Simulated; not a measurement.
We consider cubic perovskite RbZnF3, described by PBEsol (PAW).

Numerical settings: plane-wave cutoff 520 eV, 8×8×8 k mesh, Fermi–Dirac smearing 0.01 eV, scalar-relativistic PAW data made under PBE.

Pressure at four volumes; x = ln(V/13.841 Å³). One pressure is withheld.

```
V (Å³/atom)        x  P (GPa)
-----------  -------  -------
13.010       -0.0619     5.66
13.841        0.0000     0.00
14.394        0.0392    -2.82
14.671        0.0582        ?
```

Problem. Pass a parabola P(x) through the three rows shown, estimate the bulk modulus and its pressure derivative near zero pressure, and predict the withheld pressure.

Solution. Slopes between the rows: (0.00 − (5.66))/(0.0000 − (-0.0619)) = -91.44 and (-2.82 − (0.00))/(0.0392 − (0.0000)) = -71.94 GPa. Their difference over the span 0.1011 is c = 19.50/0.1011 = 192.9 GPa, so P(x) = 5.66 + (-91.44)(x − (-0.0619)) + 192.9 (x − (-0.0619))(x − (0.0000)). At the middle row B = −dP/dx = −[-91.44 + 192.9 × 0.0619] = 79.5 GPa, and B′ = dB/dP = 2c/B = 4.9. At x = 0.0582 the parabola gives -3.97 GPa; the run gives -3.99 GPa. The Birch–Murnaghan fit to the energies at all volumes has B0 = 78.8 GPa and B′ = 4.8.

Note: the relaxation could not lower the start's symmetry, so the cell can be a saddle point above a distorted one.
